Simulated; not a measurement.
A working input for PrTm3 (Cmcm, 8 atoms in the cell) (DFT, PBEsol, plane waves, PAW files made with PBE):

Input:
```yaml
crystal:
  lattice:
    - [3.608340, -6.244230, 0.000000]
    - [3.608340, 6.244230, 0.000000]
    - [0.000000, 0.000000, 5.746910]
  atoms:
    - { symbol: Pr, position: [0.666280, 0.333720, 0.250000], spin: 2.0 }
    - { symbol: Pr, position: [0.333720, 0.666280, 0.750000], spin: 2.0 }
    - { symbol: Tm, position: [0.163530, 0.327750, 0.250000], spin: 2.0 }
    - { symbol: Tm, position: [0.836470, 0.672250, 0.750000], spin: 2.0 }
    - { symbol: Tm, position: [0.327750, 0.163530, 0.750000], spin: 2.0 }
    - { symbol: Tm, position: [0.672250, 0.836470, 0.250000], spin: 2.0 }
    - { symbol: Tm, position: [0.836290, 0.163710, 0.750000], spin: 2.0 }
    - { symbol: Tm, position: [0.163710, 0.836290, 0.250000], spin: 2.0 }
basis:
  ecutwfc: 420.0
kpoints:
  mp_grid: { grid: [3, 3, 3] }
hamiltonian:
  xc: pbesol
  pseudopotentials: { paw: { folder: ./paw }, kind: paw }
magnetization:
  spin_polarized: true
scf:
  occupations: { method: cold, width: 0.136 }
output:
  forces: true
  eigenvalues: true
  stress: true
```

The run converged in 77 iterations: free energy E − TS (on the zero of these files) -90460.1864 eV; Fermi level (on the code's own zero) 11.74 eV; pressure -1.28 GPa; largest force (vector length) 0.224 eV/Å; size of the cell's spin moment 0.45 μB, in a ferrimagnetic state that the parallel start fell into (site moments about 2.5 μB on Pr and -1.1 μB on Tm). Each of these slips is then made, one at a time:

(1)
```diff
-  occupations: { method: cold, width: 0.136 }
+  occupations: { method: fixed }
```

(2)
```diff
+  max_iter: 4
```

Q: How does each altered input end?

A: 
(1) Fixed occupations in a spin-polarised run with a free moment. The program stopped before any SCF iteration.
```
Error: inconsistent input (scf.occupations.method, magnetization): a σ = 0 step fill (method: fixed, or a smearing width below the step floor) with no hard lock on the total moment puts the same N_el/2 bands in each spin channel, which gives a total moment of zero, but the starting moments sum to +16.0000 μB; make the starting moments (crystal.atom [...]
```

(2) An iteration limit that is too low. The run ended unconverged after 2 iterations, since 2 of the 4 that `scf.max_iter` allows are kept for a following SCF.
```
did not converge after 2 iterations: dr2 = 8.98e2 (threshold 1.00e-7), under the density mixer `msr1`, which `scf.mixing.algorithm: auto` chose by the deck's other keys (type `scf.mixing.algorithm: msr1` to keep it); raise `scf.max_iter`, which need not help a stalled SCF, or adjust the mixing (`scf.mixing`) or, under a smearing, its width (`scf.oc [...]
```

The starting cell comes from a database of computed structures (which also holds hypothetical and non-ambient phases and stackings), without a prior relaxation at this level. The magnetic order is the one reached from the typed start; others were not searched systematically. The SCF lingered near -90460.51 eV before it ended at the higher energy printed above, so this state, with its moments and forces, is probably not the lowest. With U or open f shells several self-consistent states can exist. The f electrons are in the valence without U or exact exchange, which can misplace them near the Fermi level. Spin-orbit terms, which matter for f shells, are left out. The program warned that a starting moment was not kept. The program's pressure includes its estimate of the finite-basis (Pulay) stress. Without a gap this mesh is coarse (it stands for a supercell whose shortest vector is 17 Å).

Left out of this page: 4 runs of the series with a known weakness of the program.
